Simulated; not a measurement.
Adsorption energy and surface dipole of H on the 1x1 (100) surface of rock-salt HfC (cut with top plane C + Hf), one in a 2x2 cell, started at the site 'top C', worked from the runs' numbers; total energies count from the potentials' own zero.

Computed with PBE (plane waves to 420 eV, PAW).

Slab: 33 atoms, 7.0 Å thick at the start under the adsorbate (thin: gaps and levels are the slab's own); k 4x4x1, smearing 0.1 eV, dipole-corrected; 16 atoms held, the rest relaxed; symmetry of the start imposed; no spin, no spin-orbit, no U, no dispersion correction. At the end it is bonded to C. In PBE it is, or lies within 0.03 eV of, the lowest of the starts that converged.

```tsv
quantity	value
slab with the adsorbate	-255593.161 eV
clean slab, same cell and mesh	-255576.859 eV
reference, ½ H2(g)	-15.872 eV
area of the cell	43.27 Å²
change of the step from the bottom to the top vacuum level	-0.589 eV
```

What is the adsorption energy against this reference?

E(slab + adsorbate) − E(slab) − E(reference) = -0.43 eV, so in this state the adsorbate is more stable than in the reference, at a coverage of 2.31 a nm².

What dipole does adsorption add to the slab along the outward normal (Helmholtz relation, ε₀ = 0.005526 e/(V·Å))?

p = −ε₀·A·ΔV = 0.141 e·Å = 0.68 D; its positive end points to the vacuum, which lowers the vacuum level.
